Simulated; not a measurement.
Starting structure for a Au slab with (111) faces (9 atoms a cell, 9 planes), at the in-plane lattice given.

```
CELL_PARAMETERS angstrom
      2.88500     0.00000     0.00000
      1.44250     2.49848     0.00000
      0.00000     0.00000    36.00000
ATOMIC_POSITIONS crystal
  Au 0.33333 0.33333 0.22222
  Au 0.66667 0.66667 0.28766
  Au 0.00000 0.00000 0.35309
  Au 0.33333 0.33333 0.41852
  Au 0.66667 0.66667 0.48395
  Au 0.00000 0.00000 0.54939
  Au 0.33333 0.33333 0.61482
  Au 0.66667 0.66667 0.68025
  Au 0.00000 0.00000 0.74569
```

Computed with PBE (plane waves to 420 eV, PAW).

Slab: 9 atoms; k 12x12x1, smearing 0.1 eV, dipole-corrected; all atoms relaxed; symmetry of the start imposed; no spin, no spin-orbit, no U.

Problem. Relax this start: what structure results, and what is the energy change?

Solution. the energy falls by 0.17 eV. The planes spread apart through the whole slab, mostly because the in-plane lattice is held at 2.885 Å, near the measured one and shorter than PBE's own; this is not surface relaxation alone. Largest moves (Å, atoms counted from 1):

| atom | Δx | Δy | Δz |
|---|---|---|---|
| Au9 | 0.00 | 0.00 | 0.46 |
| Au1 | 0.00 | 0.00 | -0.46 |
| Au8 | 0.00 | 0.00 | 0.30 |
| Au2 | 0.00 | 0.00 | -0.30 |
| Au3 | 0.00 | 0.00 | -0.20 |
| Au7 | 0.00 | 0.00 | 0.20 |
| Au4 | 0.00 | 0.00 | -0.11 |
| Au6 | 0.00 | 0.00 | 0.11 |

Path of the relaxation:

```json
[
 {"step": "1", "E − E_final (eV)": "0.165", "largest force component (eV/Å)": "0.473"},
 {"step": "2", "E − E_final (eV)": "0.068", "largest force component (eV/Å)": "0.230"},
 {"step": "3", "E − E_final (eV)": "0.004", "largest force component (eV/Å)": "0.037"},
 {"step": "4", "E − E_final (eV)": "0.000", "largest force component (eV/Å)": "0.007"}
]
```
